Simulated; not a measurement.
Surface energy of the (30-32) surface of hcp Zr in its 1x1 cell, outermost plane spacing 0.88 Å in the ideal cut, worked from total energies, which count from the potentials' own zero.

Level of theory: r2SCAN, at the PBE geometry (plane waves to 500 eV, PAW).

Set-up: 24 atoms, 9.7 Å thick at the start (thin: gaps and levels are the slab's own); mesh 12x3x1; 0.1 eV smearing; dipole correction on; single point; on the structure that PBE left under its start's symmetry; no spin, no spin-orbit, no U.

```tsv
quantity	value
slab, Zr24	-100668.6920 eV
bulk cell, Zr2, on the slab's in-plane mesh	-8390.0427 eV
area of one face	53.303 Å²
```

Task: What surface energy follows, as the mean over the slab's two faces?

Result: the slab holds N = 12 bulk cells, so E(slab) − N·E(bulk) = 11.820 eV. Divided by 2A = 106.61 Å² this is 110.9 meV/Å², and with 1 eV/Å² = 16.02 J/m², γ = 1.78 J/m².
